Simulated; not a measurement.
Start of a relaxation of fcc Pd (0 0 1) on tetragonal BaTiO3 (0 0 1) (film strained to the substrate, started from cuts of the bulks and a machine-learned relaxation; slabs Ba4Ti4O12 and Pd12, which can lie off the formulas), prepared with a machine-learned potential:

```
CELL_PARAMETERS angstrom
      3.98572     0.00000     0.03351
      0.00000     3.98572    -0.03352
     -1.40890     1.40882    29.99012
ATOMIC_POSITIONS crystal
  Ba 0.08649 0.91351 0.11223
  Ti 0.56520 0.43480 0.04485
  O  0.58841 0.41160 0.10562
  O  0.58102 0.91805 0.03832
  O  0.08195 0.41898 0.03832
  Ba 0.12222 0.87779 0.25318
  Ti 0.60131 0.39866 0.18491
  O  0.61920 0.38081 0.24576
  O  0.60377 0.89503 0.17807
  O  0.10501 0.39625 0.17808
  Ba 0.16934 0.83067 0.39383
  Ti 0.65105 0.34898 0.32566
  O  0.66212 0.33788 0.38661
  O  0.63607 0.86536 0.31916
  O  0.13464 0.36393 0.31916
  Ba 0.21942 0.78054 0.53699
  Ti 0.70070 0.29925 0.46616
  O  0.70828 0.29171 0.52629
  O  0.68331 0.81810 0.46003
  O  0.18189 0.31669 0.46003
  Pd 0.03291 0.46867 0.70404
  Pd 0.53133 0.96709 0.70404
  Pd 0.51522 0.48477 0.64017
  Pd 0.01184 0.98816 0.64001
  Pd 0.06244 0.43758 0.83360
  Pd 0.56242 0.93756 0.83360
  Pd 0.54897 0.45103 0.76884
  Pd 0.04861 0.95139 0.76885
  Pd 0.08326 0.41525 0.96391
  Pd 0.58475 0.91674 0.96391
  Pd 0.57321 0.42679 0.89898
  Pd 0.07364 0.92636 0.89882
```

The numbers are results of PBE (plane waves to 420 eV, PAW), not measurements. Spin–orbit coupling is left out; the runs are not spin-polarised. Its k-point mesh 8×8×1, Fermi–Dirac width 0.05 eV.

Held fixed: cell quantities a, b, gamma; free forces relaxed under 0.04 eV/Å.

Question: What does it relax into, and how much energy is released?

Answer: The energy falls by 0.131 eV, and the end keeps the start's space group Cm but for tiny offsets within the noise of the relaxation (a strict symmetry search gives P1).

```
CELL_PARAMETERS angstrom
      3.98553     0.00019     0.05110
      0.00019     3.98553    -0.05157
     -1.27371     1.27014    29.66564
ATOMIC_POSITIONS crystal
  Ba 0.10535 0.89464 0.11074
  Ti 0.59141 0.40849 0.04319
  O  0.60587 0.39411 0.10475
  O  0.59146 0.90860 0.03856
  O  0.09130 0.40845 0.03856
  Ba 0.13269 0.86748 0.25193
  Ti 0.60916 0.39091 0.18406
  O  0.63333 0.36683 0.24546
  O  0.62625 0.87115 0.17756
  O  0.12893 0.37383 0.17755
  Ba 0.17245 0.82799 0.39317
  Ti 0.66358 0.33669 0.32501
  O  0.66502 0.33535 0.38641
  O  0.64300 0.85990 0.31861
  O  0.14036 0.35725 0.31861
  Ba 0.20791 0.79236 0.53496
  Ti 0.69483 0.30565 0.46649
  O  0.69942 0.30165 0.52701
  O  0.68095 0.82061 0.46059
  O  0.18002 0.31957 0.46059
  Pd 0.01749 0.48286 0.70427
  Pd 0.51656 0.98194 0.70427
  Pd 0.50194 0.49734 0.63924
  Pd 0.00259 0.99668 0.63958
  Pd 0.04622 0.45346 0.83452
  Pd 0.54621 0.95346 0.83452
  Pd 0.53195 0.46762 0.76939
  Pd 0.03144 0.96812 0.76932
  Pd 0.07527 0.42437 0.96668
  Pd 0.57551 0.92460 0.96668
  Pd 0.56068 0.43910 0.89971
  Pd 0.06085 0.93893 0.90002
```
